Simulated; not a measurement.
Worked example: relaxation of cell and atoms of AlAgSe2 (I-42d, 8 atoms in the cell).

Method of the run: LDA (PW92), harder PAW files (source: dft) made with PBE (plane waves).

```xyz
8
Lattice="-2.9780 2.9780 5.3750 2.9780 -2.9780 5.3750 2.9780 2.9780 -5.3750" Properties=species:S:1:pos:R:3 pbc="T T T"
Ag     0.0000     0.0000     0.0000
Ag     0.0000     2.9780     2.6875
Se     1.6081     1.4890     1.3437
Se     1.4890     4.3479    -1.3437
Se     1.3699     1.4890     6.7188
Se     1.4890    -1.3699     4.0312
Al     0.0000     0.0000     5.3750
Al     2.9780     0.0000     2.6875
```

Reference input (self-consistent single point, DFT, LDA (PW92), plane waves, harder PAW files (source: dft) made with PBE): basis.ecutwfc = 900 eV; kpoints.mp_grid.grid = 4 4 4; hamiltonian.xc = lda; hamiltonian.pseudopotentials = {kind: paw, source: dft}; scf.occupations.method = cold; scf.occupations.width = 0.05 eV. This run's input differs from it in these lines:

Input:
```diff
@@ -15,3 +15,3 @@
 basis:
-  ecutwfc: 900.0 eV
+  ecutwfc: 540.0 eV
 kpoints:
@@ -23,2 +23,4 @@
   occupations: { method: cold, width: 0.05 eV }
+relax:
+  cell: {}
 output:
```

Output, abridged:

```
   [... SCF lines of the steps left out ...]
relax step   1: F+E_penalty+E_count = -41291.02696561 eV  Δ(F+E_penalty+E_count) = +0.000e0 eV  max|allowed force component| = 4.799e-1 eV/Å  Δτ_max = 0.0000 Å  P = -1.841 GPa  Ω = 190.672 Å³  (9 SCF iters, dr2 threshold 1.00e-7 eV, accepted)
relax step   2: F+E_penalty+E_count = -41291.17903624 eV  Δ(F+E_penalty+E_count) = -1.521e-1 eV  max|allowed force component| = 5.850e-2 eV/Å  Δτ_max = 0.0420 Å  P = +0.055 GPa  Ω = 186.950 Å³  energy of the carried Pulay correction = +7.503e-2 eV  [...]
   [... lines left out ...]
relax step  12: F+E_penalty+E_count = -41291.11885282 eV  Δ(F+E_penalty+E_count) = +3.731e-4 eV  max|allowed force component| = 1.293e-6 eV/Å  Δτ_max = 0.0001 Å  P = +0.001 GPa  Ω = 186.235 Å³  energy of the carried Pulay correction = -4.242e-4 eV  [...]
relax step  13: F+E_penalty+E_count = -41291.11795937 eV  Δ(F+E_penalty+E_count) = +8.935e-4 eV  max|allowed force component| = 5.828e-5 eV/Å  Δτ_max = 0.0000 Å  P = +0.002 GPa  Ω = 186.235 Å³  stress off target by 3.15e-2 GPa  SCF on the basis [...]
basis re-selected at this cell: Δ(F+E_penalty+E_count) = +8.935e-4 eV, ΔP = +0.001 GPa vs the last step
the relaxation is at rest under the 8 symmetry operations that the run kept from its start: a minimum is not shown …
Stability not checked (fill_not_monotonic)
Free energy (F): -41291.117959 eV
Internal energy: -41291.117959 eV  (E = F + TS)
   [... lines left out ...]
Fermi energy:    9.321511 eV
  cell:  # Å, volume = 186.2347 Å³
   [... lines left out ...]
    - { symbol: Se, position: [0.597193593780084, 0.12500000000000003, 0.9721935937800841] }
    - { symbol: Se, position: [0.8750000000000001, 0.8471935937800843, 0.4721935937800842] }
    - { symbol: Se, position: [0.15280640621991584, 0.625, 0.027806406219915786] }
    - { symbol: Al, position: [0.5000000000000001, 0.5000000000000001, -6.826323282101785e-21] }
    - { symbol: Al, position: [0.25, 0.7500000000000002, 0.5000000000000001] }
```

The run converged. 

Summary of the result:
```
Property                                                                                                                  Result
------------------------------------------------  ------------------------------------------------------------------------------
Free energy E − TS (on the zero of these files)                                                                   -41291.1180 eV
Top of the valence band (on the code's own zero)                                                                         8.76 eV
Gap on the k-point mesh                                                                                                  1.05 eV
Pressure                                                                                                                0.00 GPa
Final cell                                        a = 6.8575 Å, b = 6.8575 Å, c = 6.8575 Å, α = 129.69°, β = 129.69°, γ = 73.90°
Final volume per atom                                                                                                   23.28 Å³
Relaxation steps                                                                                                              13
```

The starting cell comes from a database of published, mostly measured structures (it also holds non-ambient and calculated ones), without a prior relaxation at this level. The relaxation keeps the symmetry of its start, so its end need not be a minimum. The program's pressure includes its estimate of the finite-basis (Pulay) stress. Without the estimate this run gives -3.28 GPa. The cutoff lies below the one recommended for these files.

Cost on one core of a shared machine: roughly 90 s.
